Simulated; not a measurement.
A relaxation of the atoms of MnIr (P4mm, 2 atoms in the cell) with the unnamed code.

Method of the run: LDA (PW92), default PAW files made with PBE (plane waves; the unnamed code).

The change in words: one atom moved by 0.15 angstrom; relax: default → atoms; relax.f_tol: default → 0.02 eV/Å. Reference geometry:
```
MnIr
1.0
    2.65496     0.00000     0.00000
    0.00000     2.65496     0.00000
    0.00000     0.00000     3.65346
Mn Ir
1 1
Direct
  0.50000   0.50000   0.50000
  0.00000   0.00000   0.00000
```
Moments meant for the start (each program seeds them in its own way; μB, in the order of the atoms Mn Ir): 4.0 0.0.

Reference input (self-consistent single point, DFT, LDA (PW92), plane waves, default PAW files made with PBE): basis.ecutwfc = 420 eV; kpoints.mp_grid.grid = 12 12 9; hamiltonian.xc = lda; hamiltonian.pseudopotentials = {kind: paw} (the program's default PAW files); magnetization.spin_polarized = true; scf.occupations.method = fermi_dirac; scf.occupations.width = 0.1 eV. This run's input differs from it in these lines:

```diff
@@ -6,3 +6,3 @@
   atoms:
-    - { symbol: Mn, position: [0.500000, 0.500000, 0.500000], spin: 4.0 }
+    - { symbol: Mn, position: [0.500000, 0.500000, 0.541057], spin: 4.0 }
     - { symbol: Ir, position: [0.000000, 0.000000, 0.000000] }
@@ -19,2 +19,4 @@
   occupations: { method: fermi_dirac, width: 0.1 eV }
+relax:
+  f_tol: 0.02
 output:
```

Log, with long lists cut:

```
   [... SCF lines of the steps left out ...]
relax step   1: F+E_penalty+E_count = -15504.87878276 eV  Δ(F+E_penalty+E_count) = +0.000e0 eV  max|allowed force component| = 4.167e-1 eV/Å  Δτ_max = 0.0000 Å  (15 SCF iters, dr2 threshold 1.00e-5 eV, accepted)
relax step   2: F+E_penalty+E_count = -15504.88966106 eV  Δ(F+E_penalty+E_count) = -1.088e-2 eV  max|allowed force component| = 3.762e-1 eV/Å  Δτ_max = 0.0137 Å  (10 SCF iters, dr2 threshold 1.09e-5 eV, accepted)
relax step   3: F+E_penalty+E_count = -15504.88390432 eV  Δ(F+E_penalty+E_count) = +5.757e-3 eV  max|allowed force component| = 4.014e-1 eV/Å  Δτ_max = 0.1301 Å  (11 SCF iters, dr2 threshold 8.84e-6 eV, rejected (line search))
relax step   4: F+E_penalty+E_count = -15504.91406138 eV  Δ(F+E_penalty+E_count) = -2.440e-2 eV  max|allowed force component| = 2.847e-3 eV/Å  Δτ_max = 0.0609 Å  (13 SCF iters, accepted)
the relaxation is at rest under the 8 symmetry operations that the run kept from its start: a minimum is not shown …
the relaxation's final electronic state is not compared with the one that a single-point calculation of its input finds at the relaxed geometry …
Magnetization: 0.9810 μB (16.4905 up, 15.5095 down)
Absolute magnetization: 1.1905 μB (∫|ρ↑−ρ↓|, with the PAW one-centre terms)
Spin contamination: 0.0533 ħ² per cell (⟨S²⟩ above its minimum at these occupations)
Per-site moments (μB) at R_I (Å): [(1.0492401484712308, 1.0802625367805874), (-0.07915770030304224, 1.0802625367805874)]
   [... lines left out ...]
Free energy (F): -15504.914061 eV
Fermi energy:    22.105082 eV
   [... lines left out ...]
  The stress holds the Pulay correction. Without it, at fixed plane waves, as pw.x and ABINIT print it: P = -17.9134 GPa
--- Relaxed structure (4 steps of the walk, 3 accepted, 0 SCFs on fresh bases) ---
  F+E_penalty+E_count = -15504.91406138 eV   max|allowed force component| = 2.847e-3 eV/Å
  atoms:
    - { symbol: Mn, position: [0.5, 0.5, 0.5206460317946332] }
    - { symbol: Ir, position: [1.4508159964588827e-34, 0.0, 0.020410968205366746] }
```

The run converged. 

Summary of the result:
* **Free energy E − TS (on the zero of these files)**: -15504.9141 eV
* **Fermi level (on the code's own zero)**: 22.11 eV
* **Pressure**: -17.86 GPa
* **Largest force (vector length)**: 0.003 eV/Å
* **Size of the cell's spin moment**: 0.98 μB
* **Relaxation steps**: 4

The starting cell comes from a database of computed structures (which also holds hypothetical and non-ambient phases and stackings), without a prior relaxation at this level. Its lattice was rescaled by up to half a per cent. For this run, on top of that: one atom moved by 0.15 angstrom. With one magnetic atom in the cell only a parallel order is possible, whereas real MnIr is an antiferromagnet: the moment, energy and pressure here are not those of its ground state. The relaxation keeps the symmetry of its start, so its end need not be a minimum. The unnamed code's pressure includes its estimate of the finite-basis (Pulay) stress.

Cost on one core of a shared machine: roughly 90 s.

Keys are those of the unnamed code.
